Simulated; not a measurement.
The reference is HgF₂ in the fluorite structure (space group Fm-3m, No. 225; a = 5.539 Å). Axes: x, y, z lie along the cube axes.

The values are results of Kohn–Sham DFT with the PBEsol functional, run with PAW and 420 eV plane waves, scalar-relativistic without spin-orbit coupling, not measurements.

Modification: uniaxial strain ε_zz = −3.00 %, all other strain components held at zero; the atoms relax in the strained cell.

Task: Predict the stress tensor and what it implies for the stiffness.

Result: Stress of the strained cell less that of the base (GPa, compression positive):
```
   2.52    0.00    0.00
   0.00    2.52    0.00
   0.00    0.00    4.89
```

Then −Δσ_ii/ε with ε = -0.0300 gives secant stiffness values (nonlinear terms included at this strain): C33 ≈ 163 GPa, C13 ≈ 84 GPa and C23 ≈ 84 GPa.

As a check, the harmonic strain energy −½ V₀ Δσ:ε is 6.5 meV/atom; the computed energy rise is 6.4 meV/atom.

Stability against distortions was not tested.
